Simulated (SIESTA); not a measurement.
SIESTA is run on CuSiO3 (Pmma, 10 atoms in the cell), and the run fails. The aim is a self-consistent single point with DFT, GGA PBEsol, numerical atomic orbitals DZP, PseudoDojo PBEsol standard norm-conserving potentials (rewritten from UPF to PSML).

Cell that was meant: a = 8.9581 Å, b = 2.8603 Å, c = 4.9182 Å, α = 90.00°, β = 90.00°, γ = 90.00°.

Part of the input:

```
  10 +0.00
%endblock DM.InitSpin

MaxSCFIterations             4
SCF.Mixer.Method             Pulay
SCF.Mixer.Weight             0.1
SCF.Mixer.History            8
```

Output, abridged:

```
        iscf     Eharris(eV)        E_KS(eV)     FreeEng(eV)     dDmax    Ef(eV) dHmax(eV)
   scf:    1   -11883.342451   -12789.548678   -12789.988469  1.630085  1.892096104.092806
     spin moment: {S} , |S| = {        0.0        0.0    2.00058 }     2.00058
   scf:    2   -13325.139165   -13226.502708   -13226.705217  1.650095 -4.158078  6.103384
     spin moment: {S} , |S| = {        0.0        0.0    0.62991 }     0.62991
   scf:    3   -13231.187692   -13229.049280   -13229.232312  0.040024 -4.443573  3.399495
     spin moment: {S} , |S| = {        0.0        0.0    0.62772 }     0.62772
   scf:    4   -13231.099198   -13230.877287   -13231.026165  0.070672 -4.808846  1.557214
     spin moment: {S} , |S| = {        0.0        0.0    0.57802 }     0.57802
SCF_NOT_CONV: SCF did not converge in maximum number of steps (required).
SCF_NOT_CONV: SCF did not converge in maximum number of steps (required).
Geom step, scf iteration, dDmax, dHmax:    0     4      0.070672     0.114453
Geom step, scf iteration, dDmax, dHmax:    0     4      0.070672     0.114453

ABNORMAL_TERMINATION
ABNORMAL_TERMINATION
Stopping Program from Node:    0
Stopping Program from Node:    0
```

Task: What is wrong, and how is it fixed?

Result: The fault is an iteration limit that is too low. The loop is cut before its threshold is met, so whatever is printed at the end is not self-consistent. To fix it, raise the limit, or leave it to the default. The run ended unconverged after 4 iterations.

The sound input it was made from differs as follows (other fixes are possible):
```diff
-MaxSCFIterations             4
+MaxSCFIterations             150
```

With that input, the run converged in 26 iterations: free energy E − TS -13231.3335 eV; Fermi level (on the code's own zero) -4.80 eV; total spin moment 1.79 μB per cell; pressure -2.03 GPa; largest force (vector length) 0.658 eV/Å (DFT, GGA PBEsol, numerical atomic orbitals DZP, PseudoDojo PBEsol standard norm-conserving potentials (rewritten from UPF to PSML)).

On the sound input: the starting cell comes from a database of computed structures (which also holds hypothetical and non-ambient phases and stackings), without a prior relaxation at this level. The magnetic order is ferromagnetic, reached from parallel starting moments on the two Cu atoms; antiferromagnetic order was not tried here and may be lower in energy. Values carry the incompleteness of an atom-centred basis.
